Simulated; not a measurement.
The reference is Si₃N₄ (space group Fd-3m, No. 227; a = 7.789 Å). Axes: x, y, z lie along the cube axes.

Method: PBE (plane waves to 420 eV, PAW, spin-orbit coupling left out).

Before the change:

```
Quantity                        Result
-----------------------------  -------
Shortest interatomic distance  1.787 Å
Smallest direct gap            3.38 eV
```

The change: strain tensor (xx, yy, zz, yz, xz, xy) = (+0.78, −1.30, +0.19, +0.14, −1.23, −0.22) %; the atoms relax in the strained cell.

How does this affect the stress?

The stress (xx, yy, zz, yz, xz, xy; compression positive) is (-1.73, 4.96, 0.26, -0.92, 7.85, 1.46) GPa.

What does the calculation give for the shortest interatomic distance after the change?

The shortest interatomic distance decreases by 0.014 Å, from 1.787 Å to 1.773 Å.

Predict the new smallest direct gap.

The smallest direct gap shrinks by 0.39 eV, from 3.38 eV to 2.99 eV.

Whether these cells are dynamically stable was not tested.

The program is a quantum-chemistry and plane-wave code.
